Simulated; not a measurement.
The parent structure is SiS2 (space group I-42d, No. 122; a = 5.652 Å, c = 8.719 Å).

(Cell as relaxed with PBE.)

Levels (PAW, earlier PAW set): PBE (420 eV, no spin-orbit coupling); r2SCAN (500 eV, without spin-orbit coupling).

Each level relaxes its own structure.

```tsv
quantity	PBE	r2SCAN
volume per atom	23.21 Å³	22.37 Å³
lattice parameter a	565.2 pm	555.6 pm
lattice parameter c	871.9 pm	869.4 pm
band gap	3.27 eV	3.54 eV
gap character	indirect, S → M–S (67 % along)	indirect, S → Γ
```

PBE's volume per atom lies 0.84 Å³ above r2SCAN's (3.8 %); PBE's lattice parameter a lies 9.6 pm above r2SCAN's (1.7 %); PBE's lattice parameter c lies 2.43 pm above r2SCAN's (0.3 %); PBE's band gap lies 0.27 eV below r2SCAN's; they disagree on the gap character. Neither level is exact; r2SCAN is the comparison here, not a measurement.

Stability against distortions was not tested.
